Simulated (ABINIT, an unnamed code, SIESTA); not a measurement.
## Os (P-1, 2 atoms in the cell) computed with different codes at matched settings

Self-consistent single point.

```
CELL_PARAMETERS angstrom
      2.74613     0.00000     0.00000
     -1.37306     2.37822     0.00000
      0.00000     0.00000     4.32631
ATOMIC_POSITIONS crystal
  Os 0.32789 0.66029 0.25341
  Os 0.67211 0.33971 0.74659
```

Shared settings, as the unnamed code writes them: kpoints.mp_grid.grid = 9 9 5; magnetization.spin_orbit = true; scf.occupations.method = fermi_dirac; scf.occupations.width = 0.1 eV. Potentials and cutoffs stand in the table.

```json
[
 {"code": "ABINIT", "model": "PBE, spin-orbit coupling, PAW (JTH v2.0 PBE PAW)", "pressure (GPa)": "4.54", "largest force (eV/Å)": "0.618", "cutoff": "40 Ry"},
 {"code": "unnamed code", "model": "PBE with spin-orbit coupling, PAW files", "pressure (GPa)": "4.52", "largest force (eV/Å)": "0.624", "cutoff": "420 eV"},
 {"code": "SIESTA", "model": "GGA PBE with spin-orbit coupling, numerical atomic orbitals TZP, PseudoDojo PBE fully relativistic norm-conserving potentials (rewritten from UPF to PSML)", "pressure (GPa)": "–", "largest force (eV/Å)": "0.730", "cutoff": "grid 350 Ry"}
]
```

A dash marks a value that a program does not give, or that is left out as unsure.

The spread over the programs that give each value: pressure within 0.02 GPa; largest force within 0.112 eV/Å.

SIESTA uses small atom-centred bases, whose incompleteness enters pressures, forces and empty levels differently from a plane-wave cutoff. The unnamed code's pressure is given at a fixed set of plane waves, as the other plane-wave codes print theirs; with its correction for the finite basis it is 4.77 GPa (the shift of 0.25 GPa shows how far the cutoff is from converged). In the force vectors, SIESTA (by 0.113) lies more than 0.08 eV/Å from the median of the plane-wave programs.

The starting cell comes from a database of computed structures (which also holds hypothetical and non-ambient phases and stackings), without a prior relaxation at this level. Its atoms were displaced at random from the sites of space group no. 194.

Left out of this page: Elk (not drawn, or without a comparable value).

Keys are those of the unnamed code.
